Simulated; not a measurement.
Base system: CsPbCl3 in the cubic perovskite structure (space group Pm-3m, No. 221).

```
CELL_PARAMETERS angstrom
      5.73561     0.00000     0.00000
      0.00000     5.73561     0.00000
      0.00000     0.00000     5.73561
ATOMIC_POSITIONS crystal
  Cs 0.00000 0.00000 0.00000
  Pb 0.50000 0.50000 0.50000
  Cl 0.50000 0.00000 0.50000
  Cl 0.00000 0.50000 0.50000
  Cl 0.50000 0.50000 0.00000
```

Cartesian axes are those of the cell as printed.

The values are results of PBE, PAW, 420 eV (no SOC), not measurements.

Before the change:

Pressure: 0.00 GPa

Now apply this change: biaxial strain −0.50 %, plane normal [111], relaxed out of plane (Cartesian); in-plane vectors clamped, the third vector and the atoms free.

Q: Estimate the effect on the energy relative to the base.

A: The energy hardly moves.

Q: What happens to the pressure?

A: The pressure (mean of the normal stresses, compression positive) goes from zero to 0.08 GPa.

No phonon test of stability was made. Many cubic perovskites are stable only at high temperature; tilts and polar distortions were not tested. This is not the structure that CsPbCl3 has at room temperature and ambient pressure.
